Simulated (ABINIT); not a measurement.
ABINIT 10.0.3, DFT, PBE, plane waves, JTH v2.0 PBE PAW: CdS (from the phase in space group 225, mp-370), 2 atoms. Basis and mesh were picked for this test and aren't claimed converged.

- cell: 3.89, 3.89, 3.89 Å; 60, 60, 60°
- task: scf
- ecut: 15 Ha
- pawecutdg: 30 Ha
- nband: 16
- k mesh (ngkpt): 4×4×4
- shiftk: 0×0×0
- nstep: 100
- tolvrs: 1e-09
- occopt: 7
- tsmear: 0.002 Ha
- prtwf: 0
- prtden: 0
- paral_kgb: 1
- ranks over k-points and spins (np_spkpt): 2
- ranks over bands (npband): 1
- ranks over FFT planes (npfft): 1
- bands a rank in one block (bandpp): 16
- wfoptalg: 114
- nline: 4 (default)
- dielng: 1.07748 (default)
- kptopt: 1 (default)
- k-points after symmetry: 8
- bands: 16
- symmetry operations: 48

Settings of this run: diemac = 12, npulayit = 7, iscf = 17, iprcel = 0, diemix = 0.2; 2 ranks.

```
iteration  deltaE (Ha)     residm      nres2
---------  -----------  ---------  ---------
1           -5.793E+01  1.737E-04  3.075E+00
2            1.156E-02  4.940E-06  1.645E+00
3            1.071E-02  2.543E-05  2.760E-01
4            6.390E-04  1.880E-05  2.537E-02
5            6.115E-06  1.085E-06  8.702E-03
6            3.301E-05  1.321E-06  2.882E-04
7           -2.709E-06  2.684E-07  4.651E-05
8           -8.024E-07  5.022E-07  1.950E-05
9           -5.666E-07  4.931E-08  1.213E-05
10          -3.613E-07  9.899E-08  7.731E-06
11          -2.296E-07  1.152E-07  4.944E-06
12          -1.451E-07  4.731E-07  3.164E-06
13          -9.153E-08  3.974E-06  2.025E-06
14          -5.754E-08  2.960E-06  1.296E-06
15          -3.600E-08  1.247E-05  8.294E-07
16          -2.237E-08  3.081E-05  5.308E-07
17          -1.378E-08  9.944E-06  3.397E-07
18          -8.393E-09  1.583E-05  2.174E-07
19          -5.030E-09  6.873E-06  1.392E-07
20          -2.946E-09  5.398E-06  8.907E-08
21          -1.667E-09  9.021E-07  5.702E-08
22          -8.932E-10  3.416E-06  3.649E-08
23          -4.308E-10  5.068E-07  2.336E-08
24          -1.640E-10  4.283E-07  1.496E-08
25          -1.624E-11  5.490E-07  9.568E-09
26           6.249E-11  3.199E-07  6.123E-09
27           9.711E-11  1.768E-07  3.921E-09
28           1.076E-10  2.095E-07  2.511E-09
29           1.061E-10  1.008E-07  1.610E-09
30           9.663E-11  1.176E-07  1.035E-09
31           8.647E-11  6.400E-08  6.649E-10
```

It converged after 31 SCF iterations.

### Question
Which change of one setting makes this cycle converge in far fewer steps?

### Answer
This is not unique; one that fits is diemix = 0.7 (default) (9 SCF iterations), all else kept. The first change moves the result by: energy under 0.001 meV/atom, pressure under 0.001 GPa. Counts are of single runs.
